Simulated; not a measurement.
A local hop of interstitial O in wurtzite GaN, neutral cell

Consider interstitial O in wurtzite GaN, neutral cell. Calculation: HSE06, atoms relaxed with HSE06 at the PBE lattice, PAW (plane waves to 420 eV).

72-site cell at the relaxed PBE lattice, a 2×2×2 k-point mesh shifted by half a step along c, smearing 0.01 eV, spin-restricted, no finite-size correction. The O stays bonded to the same N along this hop, which turns it about that N between equivalent sites and doesn't alone carry it through the crystal; the barrier to long-range migration isn't given here. No zero-point or tunnelling terms. The charge state is imposed; whether it is stable for some Fermi level was not computed. Sites that were not tried may lie lower.

```json
[
 {"Route": "O moves alone to another site", "Start site over the lowest site run (eV)": "0.00", "Hop (Å)": "1.07", "Forward barrier (eV)": "0.22", "Backward barrier (eV)": "0.22", "Neighbours at the start": "Ga at 1.82, Ga at 1.97; N at 1.44 Å", "Neighbours at the saddle": "Ga at 1.80; N at 1.44 Å", "Saddle order": "not checked, on a symmetry element"}
]
```

Paths come from nudged elastic bands with a climbing image.  A band can be held on a symmetry element, so unchecked saddle points there may be too high.
